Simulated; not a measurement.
Pt, response to strain

The reference is Pt in the fcc (Cu type) structure (space group Fm-3m, No. 225; a = 3.972 Å; relaxed with 0.1 eV smearing). Axes: x, y, z lie along the cube axes.

Strains are applied to the cell and any free atomic positions relax; under biaxial strain the out-of-plane vector relaxes too; under stress the whole cell relaxes.

The values are results of PBE (plane waves to 420 eV, PAW, no SOC), earlier PAW set, not measurements.

Notes on the quantities. pressure: mean of the normal stresses, compression positive.

| variant | shortest interatomic distance | pressure |
|---|---|---|
| base | 2.809 Å | 0.0 GPa |
| biaxial strain −2.23 %, plane normal [001], relaxed out of plane | 2.746 Å | 4.0 GPa |
| biaxial strain −2.39 %, plane normal [111], relaxed out of plane | (withheld) | (withheld) |
| isotropic strain −3.80 % | 2.702 Å | 39.2 GPa |
| isotropic strain −2.79 % | 2.730 Å | 26.3 GPa |
| isotropic strain +4.60 % | 2.938 Å | -22.8 GPa |
| uniaxial strain ε_xx = +0.29 % | 2.809 Å | -0.7 GPa |
| uniaxial strain ε_yy = +5.86 % | 2.809 Å | -11.7 GPa |
| uniaxial stress, 1 GPa tension along z | 2.800 Å | – |
| uniaxial stress, 3 GPa compression along z | 2.789 Å | – |

Task: Complete the table.

Result: 
- biaxial strain −2.39 %, plane normal [111], relaxed out of plane, shortest interatomic distance: 2.741 Å
- biaxial strain −2.39 %, plane normal [111], relaxed out of plane, pressure: 5.9 GPa

Stability under load was not tested beyond the relaxation. The final runs are not spin-polarised. Pt lies near a magnetic instability that expansion can trigger; it was not tested.

The program is a code for electronic structure.
